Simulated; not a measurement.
**Effect of biaxial strain +2.50 %, plane normal [001], relaxed out of plane on HfO2**

Base system: HfO2 in the fluorite structure (space group Fm-3m, No. 225; a = 5.098 Å). Axes: x, y, z lie along the cube axes.

The change: tensile biaxial strain of 2.50 % in the plane normal to [001], as in epitaxy on a mismatched substrate; the out-of-plane cell vector and the atoms relax.

Method: PBE (PAW, spin-orbit coupling left out). Γ-centred 11×11×11 mesh, Fermi–Dirac width 0.05 eV.

- Volume per atom: 11.50 Å³ (base 11.04 Å³)
- Space group: I4/mmm (No. 139) (base Fm-3m (No. 225))
- Shortest interatomic distance: 2.238 Å (base 2.207 Å)
- Energy relative to the base (free energy F): +25 meV/atom
- Pressure (mean of the normal stresses, compression positive): -9.28 GPa (base 0.00 GPa)
- Band gap: 3.36 eV (base 3.75 eV)
- Gap character: indirect, M → Γ
- Smallest direct gap: 3.40 eV (base 3.75 eV)
- Electron mass: 1.8 mₑ out of plane, 0.62 mₑ in plane (at Γ) (base 1.2 mₑ along k, 0.74 mₑ across (at X))
- Hole mass: 0.29 mₑ along k, 2.9 mₑ across (at X)
- Out-of-plane strain: -0.80 %
- Ratio −ε⊥/ε∥: 0.32

With Hf present, leaving out spin-orbit coupling can change the band edges. Effective masses come from finite differences of ±0.01 Å⁻¹. Along k means along the line from Γ to the band edge. Stability against distortions was not tested. This is not the structure that HfO2 has at room temperature and ambient pressure. k-point labels follow each cell's own Brillouin zone.
